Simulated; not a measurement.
A self-consistent single point of ZrO₂ (I4mm, 3 atoms in the cell) with the unnamed code.

Method: PBE (plane waves, PAW; the unnamed code).

The change in words: lattice scaled by 0.98; basis.ecutrho_ratio: default → 2. Reference geometry:
```xyz
3
Lattice="0.0000 2.5577 2.5577 2.5577 0.0000 2.5577 2.5577 2.5577 0.0000" Properties=species:S:1:pos:R:3 pbc="T T T"
Zr     0.0000     0.0000     0.0500
O      1.2789     1.2789     1.2789
O      3.8366     3.8366     3.8366
```

Reference input (self-consistent single point, DFT, PBE, plane waves, default PAW files): basis.ecutwfc = 420 eV; kpoints.mp_grid.grid = 8 8 8; hamiltonian.xc = pbe; hamiltonian.pseudopotentials = {kind: paw} (the program's default PAW files); scf.occupations.method = fermi_dirac; scf.occupations.width = 0.01 eV. This run's input differs from it in these lines:

Unnamed-code input:
```diff
@@ -3,5 +3,5 @@
   lattice:
-    - [0.000000, 2.557725, 2.557725]
-    - [2.557725, 0.000000, 2.557725]
-    - [2.557725, 2.557725, 0.000000]
+    - [0.000000, 2.506570, 2.506570]
+    - [2.506570, 0.000000, 2.506570]
+    - [2.506570, 2.506570, 0.000000]
   atoms:
@@ -12,2 +12,3 @@
   ecutwfc: 420.0
+  ecutrho_ratio: 2
 kpoints:
```

The program printed (abridged):

```
SCF iter   1: F=—  HF=-5323.724330 eV  |F-HF|=—  |Δ(HF+E_count)|=         —  Δρ=2.32e-3  dr2=9.86e-4  ethr=1.77e-3  ⟨swp⟩=6.1  Hψ=4503  notcnv=0
all-band conjugate gradients solve this SCF's bands
preconditioner: auto → none
SCF iter   2: F=—  HF=-5323.724307 eV  |F-HF|=—  |Δ(HF+E_count)|=   2.23e-5  Δρ=1.47e-3  dr2=4.71e-4  ethr=4.11e-6  ⟨swp⟩=2.1  Hψ=2362  notcnv=0
SCF iter   3: F=—  HF=-5323.724236 eV  |F-HF|=—  |Δ(HF+E_count)|=   7.11e-5  Δρ=6.48e-4  dr2=2.41e-5  ethr=1.96e-6  ⟨swp⟩=2.0  Hψ=1551  notcnv=0
SCF iter   4: F=—  HF=-5323.724606 eV  |F-HF|=—  |Δ(HF+E_count)|=   3.69e-4  Δρ=1.40e-4  dr2=1.21e-6  ethr=1.00e-7  ⟨swp⟩=2.0  Hψ=1798  notcnv=0
iter 5 did not close the SCF: its close was put off for the readings that it lacked (scf_convergence_deferred on its scf_iter line)
SCF iter   5: F=-5323.724610 eV  HF=-5323.724610 eV  |F-HF|=1.07e-7  |Δ(HF+E_count)|=   4.24e-6  Δρ=2.06e-5  dr2=3.93e-8  ethr=5.06e-9  ⟨swp⟩=2.0  Hψ=1652  notcnv=0
SCF iter   6: F=-5323.724610 eV  HF=-5323.724610 eV  |F-HF|=5.26e-9  |Δ(HF+E_count)|=   1.17e-7  Δρ=4.36e-6  dr2=1.51e-9  ethr=1.64e-10  ⟨swp⟩=2.0  Hψ=3385  notcnv=0
SCF 1 converged in 6 iterations: F = -5323.724610 eV  dr2 = 1.51e-9
Free energy (F): -5323.724610 eV
Internal energy: -5323.724610 eV  (E = F + TS)
E sigma→0 (E₀):  -5323.724610 eV
Fermi energy:    14.662311 eV
--- Forces (eV/Å), atoms counted from 1 ---
  atom   1  Zr     0.00000000     0.00000000    -0.35750864
  atom   2  O     -0.00000000    -0.00000000     0.17877217
  atom   3  O     -0.00000000     0.00000000     0.17877217
--- Stress (GPa, compression-positive) ---
       17.297416       0.000000       0.000000
        0.000000      17.297416       0.000000
        0.000000       0.000000      17.199703
  P = ⅓ Tr σ = 17.2648 GPa (172.648 kbar)
  The stress holds the Pulay correction, which leaves out the density cutoff's part. Without it, at fixed plane waves, as pw.x and ABINIT print it …
settings of this run that can trade accuracy for cost: basis.ecutrho_ratio < 4. Do not mix this run's numbers with those of runs without the same settings …
```

The run converged in 6 iterations. Against the reference run the free energy rises by 30.2 meV/atom, the pressure goes from 0.31 to 17.26 GPa, the largest force goes from 0.216 to 0.358 eV/Å and the gap on the mesh goes from 3.310 to 3.476 eV. The full log also holds: “WARN basis.ecutrho_ratio = 2 (ecutrho = 840 eV) is below the records' recommended cutoff”.

The starting cell has typed, rounded lattice constants, without a prior relaxation at this level. Its lattice was rescaled by up to half a per cent. One atom was moved a little off its site on purpose. For this run, on top of that: lattice scaled by 0.98. The unnamed code's pressure includes its estimate of the finite-basis (Pulay) stress. Without the estimate this run gives 16.51 GPa. The cutoff lies below the one recommended for these files.
